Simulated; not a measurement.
```
CELL_PARAMETERS angstrom
      8.05118     0.00000     0.00000
      0.00000     6.93280     0.00000
      0.00000     0.00000     6.56205
ATOMIC_POSITIONS crystal
  Zn 0.99912 0.32780 0.00036
  Cd 0.50131 0.33717 0.00040
  Cd 0.24869 0.83717 0.00040
  Zn 0.75088 0.82780 0.00036
  Zn 0.25088 0.17220 0.50036
  Cd 0.74869 0.16283 0.50040
  Zn 0.49912 0.67220 0.50036
  Cd 0.00131 0.66283 0.50040
  S  0.01297 0.31913 0.36016
  S  0.48693 0.34678 0.39108
  S  0.26307 0.84678 0.39108
  S  0.73703 0.81913 0.36016
  S  0.23703 0.18087 0.86016
  S  0.76307 0.15322 0.89108
  S  0.51297 0.68087 0.86016
  S  0.98693 0.65322 0.89108
```

The mixing enthalpy is taken against the end members in the wurtzite type (which need not be the stable form of ZnS), relaxed in the same cell and mesh.

Calculation: PBE (plane waves to 420 eV, PAW). Scalar-relativistic, without spin–orbit coupling; PBE gaps are too small against experiment. Its k-point mesh 3×4×4, Fermi–Dirac width 0.01 eV.

Question: Give the composition and order of this alloy cell, and its volume, bond lengths, mixing enthalpy and gap.

Answer: A 16-atom cell of (Zn,Cd)S started in the wurtzite structure, site fractions Zn 0.500, Cd 0.500, short-range order -0.33 in the first shell of the mixed sites (0 is random, a negative value favours unlike neighbours), space group Pna2_1 at the end, an ordered arrangement that its symmetry holds.
| Quantity | Result |
|---|---|
| volume per atom | 22.89 Å³ |
| S–Zn bonds | 2.364 Å on average, from 2.356 to 2.369 (16) |
| Cd–S bonds | 2.562 Å on average, from 2.556 to 2.567 (16) |
| mixing enthalpy per site of the mixed sublattice | 10 meV |
| departure of the mean lattice parameter from Vegard's line | under 0.15 %, inside the noise of the relaxations |
| PBE gap over the mesh and listed points off it | 1.49 eV |
| gap bowing from this cell (PBE) | 0.4 eV |
